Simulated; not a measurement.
Consider a 16-atom cell of Zn(Ge,Sn)P2 started in the chalcopyrite structure, site fractions Ge 0.500, Sn 0.500, short-range order 0.00 among the nearest mixed sites of the first mixed sublattice (0 is random, a negative value favours unlike neighbours), space group P222_1 at the end, an ordered arrangement that its symmetry holds. Its start:

```
CELL_PARAMETERS angstrom
      5.61275     0.00000     0.00000
      0.00000     5.61078     0.00000
      0.00000     0.00000    11.15748
ATOMIC_POSITIONS crystal
  Zn 0.00000 0.00000 0.99397
  Zn 0.50000 0.50000 0.50486
  Zn 0.00000 0.50000 0.25603
  Zn 0.50000 0.00000 0.74514
  Ge 0.00000 0.00000 0.50611
  Sn 0.50000 0.50000 0.99529
  Sn 0.50000 0.00000 0.25471
  Ge 0.00000 0.50000 0.74389
  P  0.24654 0.25000 0.62500
  P  0.77724 0.75000 0.12500
  P  0.76701 0.24009 0.86110
  P  0.23299 0.74009 0.38890
  P  0.22276 0.25000 0.12500
  P  0.75346 0.75000 0.62500
  P  0.76701 0.25991 0.38890
  P  0.23299 0.75991 0.86110
```

Calculation: PBE (plane waves to 420 eV, PAW). Spin–orbit coupling is left out. Its k-point mesh 4×4×2, Fermi–Dirac width 0.01 eV.

Question: Predict the alloy's volume, bond lengths and gap.

Answer: 
| Item | Value |
|---|---|
| volume per atom | 21.86 Å³ |
| P–Zn bonds (within 1.22 times the sum of covalent radii) | 2.394 Å on average, from 2.392 to 2.396 (16) |
| Ge–P bonds (within 1.22 times the sum of covalent radii) | 2.379 Å on average, from 2.376 to 2.382 (8) |
| P–Sn bonds (within 1.22 times the sum of covalent radii) | 2.525 Å on average, from 2.523 to 2.527 (8) |
| PBE gap over the mesh and listed points off it | 0.84 eV |
